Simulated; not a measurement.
Convergence study of the plane-wave cutoff for Pt3Ti (P4mm, 4 atoms in the cell)

```xyz
4
Lattice="3.9396 0.0000 0.0000 0.0000 3.9396 0.0000 0.0000 0.0000 3.9396" Properties=species:S:1:pos:R:3 pbc="T T T"
Ti     0.0000     0.0000     0.0500
Pt     0.0000     1.9698     1.9698
Pt     1.9698     0.0000     1.9698
Pt     1.9698     1.9698     0.0000
```

Method: PBE, PAW files (plane waves).

Base settings: basis.ecutwfc = 420 eV; kpoints.mp_grid.grid = 7 7 7; hamiltonian.xc = pbe; hamiltonian.pseudopotentials = {kind: paw} (the program's default PAW files); scf.occupations.method = gaussian; scf.occupations.width = 0.1 eV.

The second cell is the first with its lattice scaled by 0.98.

The mesh stays at the base's, so the ladder's end is converged at best in this setting alone.

The first pressure column holds the program's estimate of the finite-basis (Pulay) stress, which hides part of the cutoff error; the other is without it.

Only quantities that move along the ladder and can be compared are tabulated.

The count of work is k-points × plane waves × bands × iterations; it is no time. 

The starting cell has typed, rounded lattice constants, without a prior relaxation at this level. Its lattice was rescaled by up to half a per cent. One atom was moved a little off its site on purpose. Spin polarisation is off.

| basis.ecutwfc | free energy less the last step's (meV/atom) | energy of the compressed cell less the first (meV/atom) | pressure (GPa) | pressure without the Pulay estimate (GPa) | largest difference of a force vector from the last step's (eV/Å) | count of work / last |
|---|---|---|---|---|---|---|
| 145 eV | 45198.41 | -414.20 | -84.75 | -1422.49 | 2.019 | 0.062 |
| 170 eV | 21597.65 | -409.13 | -66.82 | -833.01 | 1.443 | 0.068 |
| 190 eV | 11762.42 | -203.32 | -9.00 | -526.99 | 0.627 | 0.074 |
| 210 eV | 5743.25 | 67.16 | 16.16 | -300.83 | 0.081 | 0.088 |
| 230 eV | 2573.20 | 145.85 | 14.91 | -158.06 | 0.282 | 0.10 |
| 250 eV | 1093.69 | 83.88 | 5.09 | -78.67 | 0.149 | 0.12 |
| 295 eV | 130.48 | 52.76 | 1.00 | -12.52 | 0.006 | 0.15 |
| 335 eV | 14.87 | 54.15 | 1.55 | -0.37 | 0.001 | 0.17 |
| 380 eV | 3.38 | 54.33 | 1.61 | 1.52 | 0.001 | 0.21 |
| 420 eV | 2.48 | 54.21 | 1.59 | 1.51 | 0.001 | 0.24 |
| 460 eV | 1.44 | 54.06 | 1.57 | 1.50 | 0.000 | 0.27 |
| 505 eV | 0.74 | 53.98 | 1.56 | 1.53 | 0.000 | 0.35 |
| 565 eV | 0.42 | 53.97 | 1.56 | 1.55 | 0.000 | 0.42 |
| 630 eV | 0.25 | 53.96 | 1.56 | 1.55 | 0.000 | 0.49 |
| 735 eV | 0.12 | 53.95 | 1.56 | 1.55 | 0.000 | 0.62 |
| 840 eV | 0.07 | 53.95 | 1.56 | 1.55 | 0.000 | 0.76 |
| 1010 eV | 0.00 | 53.95 | 1.56 | 1.55 | 0.000 | 1.0 |

Coarsest basis.ecutwfc that holds the energy of the compressed cell less the first within 2 meV/atom of the last step, with all finer ones: 295 eV, at 0.15 of the last step's count of work; the step before is off by 30 meV/atom.

Coarsest basis.ecutwfc that holds the pressure within 0.5 GPa of the last step, with all finer ones: 335 eV, at 0.17 of the last step's count of work; the step before is off by 0.56 GPa.

Coarsest basis.ecutwfc that holds the pressure without the Pulay estimate within 1 GPa of the last step, with all finer ones: 380 eV, at 0.21 of the last step's count of work; the step before is off by 1.9 GPa.

The energy difference between the two cells stays within 1 meV/atom of the last step's from 335 eV on, the total only from 505 eV on: much of the error is common to both cells and cancels.

At the lowest cutoff the pressure without the Pulay estimate lies 1420 GPa under the last step's, the usual sign of Pulay stress in an incomplete plane-wave basis.

Keys are those of the program.
